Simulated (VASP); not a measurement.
# AlN: transverse stress against strain

AlN (zinc blende, F-43m, 10.266 Å³/atom and stress up to 0.11 GPa in the relaxed cell, cube axes along x, y and z) under an equal strain ε along x and y, with z held. LDA in VASP (plane waves, PAW), 600 eV, 12×12×12 Γ-centred mesh, Gaussian smearing 0.05 eV; ions are relaxed, or left where forces stay under 0.02 eV/Å, within the symmetry of each cell. Stress is positive for a compressed cell.

Here s stands for strain and y for stress zz.

```
strain (%)  stress zz (GPa)
----------  ---------------
-3.00                     ?
-1.50                  5.26
-1.00                  3.38
-0.50                  1.59
0.00                  -0.11
0.50                  -1.74
1.00                  -3.29
1.50                  -4.76
```

Problem. Using a straight line, estimate the missing y at s = -3.00 from the other rows, showing the fit.

Solution. Means: s 0, y 0.047. About the means, the sum of products is -23.365 and the sum of squares of s is 7.0000; the slope is their ratio. Least squares gives y = 0.047 - 3.3379·s. Residuals (row less fit): 0.206, -0.005, -0.126, -0.157, -0.118, 0.001, 0.200; standard error 0.165 (degrees of freedom: 5). The slope gives the elastic constant 2C12 = 334 ± 6 GPa (± standard error of the fit, which holds the terms cut off). At the withheld row, y = 0.047 - 3.3379 × (-3.0) = 10.061 GPa. The calculation gives 11.43 GPa, 1.369 GPa above the prediction (8.5 % of the range of y in the table). The row lies outside the fitted rows, so this is an extrapolation. From the scatter of the fitted rows alone, a prediction at this place has a standard error of 0.258 GPa, so the miss is 5.3 times that.

A polynomial of degree 2 through the 12 other runs of the series gives 11.36 there, so most of the miss is curvature that the fit leaves out. AlN is here a metastable form; wurtzite is the usual one. Rows are the converged runs of the series near zero and its far end, less any whose ions stayed unrelaxed beside relaxed ones; series whose fitted rows scatter by over a few per cent of the range, as at a crossing or softening among them, aren't shown in this form. Most that stay on the fit to the last digits aren't either.
